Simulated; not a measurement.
ZrSe2 on InS (ZrSe2 octahedral (1T); with S of the lower layer towards Se of the upper; facing atoms over hollows or bridges; InS a predicted or substrate-bound sheet, here free; layers strained to one cell), space group P3m1.

```xyz
7
Lattice="3.8734 0.0000 0.0000 -1.9367 3.3545 0.0000 0.0000 0.0000 29.4600" Properties=species:S:1:pos:R:3 pbc="T T T"
S      1.9367     1.1182     9.1060
In     0.0000     2.2363    10.3001
In     0.0000     2.2363    13.0972
S      1.9367     1.1182    14.2873
Se     0.0000     2.2363    17.2132
Zr     0.0000     0.0000    18.7488
Se     1.9367     1.1182    20.2874
```

Method: PBE+D3(BJ) (plane waves to 420 eV, PAW). No spin–orbit coupling; PBE gaps are too small against experiment. Its k-point mesh 9×9×1, Fermi–Dirac width 0.01 eV. A dipole correction is on.

List the levels next to the gap at Γ of this cell's own zone (1×1 for both layers, so nothing is folded), from the top of the valence band (the table ends after a fixed count of bands, which can cut a degenerate set).


```tsv
band	E − E_v (eV)
v4	-1.122
v3	-0.246
v2	0.000
v1	0.000
c1	1.194
c2	1.194
c3	1.400
c4	2.011
```
